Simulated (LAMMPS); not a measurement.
System: a symmetric tilt boundary about [1-10] in CdTe (zinc blende), boundary plane (114) of one grain on (-1-14) of the other.

All values are model results, not measurements: classical force field (static), pair style bop, file CdZnTe_v2.bop.table, run in LAMMPS.

```json
{
 "boundary energy (lowest found)": "0.635 J/m²",
 "excess_volume": "0.33 Å",
 "Σ": "9",
 "rotation_about_the_axis": "38.94 °",
 "disorientation (full cubic symmetry)": "38.94 °",
 "largest_excess_energy_of_an_atom": "0.64 eV",
 "lattice constant at 0 K": "6.485 Å",
 "cost": "about 10 core-minutes (a rough figure)"
}
```

Potential: file CdZnTe_v2.bop.table of the LAMMPS distribution; its header cites Ward, Zhou, Wong, and Doty, J. Mol. Model., 19, 5469 (2013).

Caution: only 2 of 30 starts ended within 2 % of the lowest energy (the lowest one included), so a lower structure may have been missed. Caution: in zinc blende a boundary also has a polarity, which the axes of the two grains fix.
